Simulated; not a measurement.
Consider a 16-atom cell of ZnGe(P,As)2 started in the chalcopyrite structure, site fractions P 0.750, As 0.250, short-range order -0.11 among the nearest mixed sites of the first mixed sublattice (0 is random, a negative value favours unlike neighbours), space group P1 at the end. Its start:

```xyz
16
Lattice="5.5708 0.0000 -0.0002 0.0000 5.5723 0.0003 -0.0004 0.0006 10.9773" Properties=species:S:1:pos:R:3 pbc="T T T"
Zn     0.0397    -0.0355     0.0701
Zn     2.8276     2.8218     5.4191
Zn     0.0011     2.7834     2.7446
Zn     2.7869    -0.0864     8.2310
Ge    -0.0439    -0.0401     5.4129
Ge     2.7380     2.8263     0.0766
Ge     2.7849     0.0095     2.7440
Ge     0.0021     2.8755     8.2336
As     1.4000     1.3918     6.8196
P      4.1541     4.1816     1.4150
As     4.1715     1.3931     9.6466
P      1.3958     4.1955     4.0754
P      1.4038     1.3909     1.4121
P      4.1890     4.1806     6.8178
P      4.1769     1.3741     4.0753
P      1.3939     4.1761     9.6478
```

Calculation: PBE (plane waves to 420 eV, PAW). Scalar-relativistic, without spin–orbit coupling; PBE gaps are too small against experiment. Its k-point mesh 4×4×2, Fermi–Dirac width 0.01 eV.

Q: Predict the alloy's volume, bond lengths and gap.

A: 
- volume per atom = 21.19 Å³
- P–Zn bonds (within 1.22 times the sum of covalent radii) = 2.388 Å on average, from 2.371 to 2.402 (12)
- Ge–P bonds (within 1.22 times the sum of covalent radii) = 2.368 Å on average, from 2.362 to 2.377 (12)
- As–Zn bonds (within 1.22 times the sum of covalent radii) = 2.464 Å on average, from 2.458 to 2.467 (4)
- As–Ge bonds (within 1.22 times the sum of covalent radii) = 2.449 Å on average, from 2.448 to 2.452 (4)
- PBE gap over the mesh and listed points off it = 0.85 eV
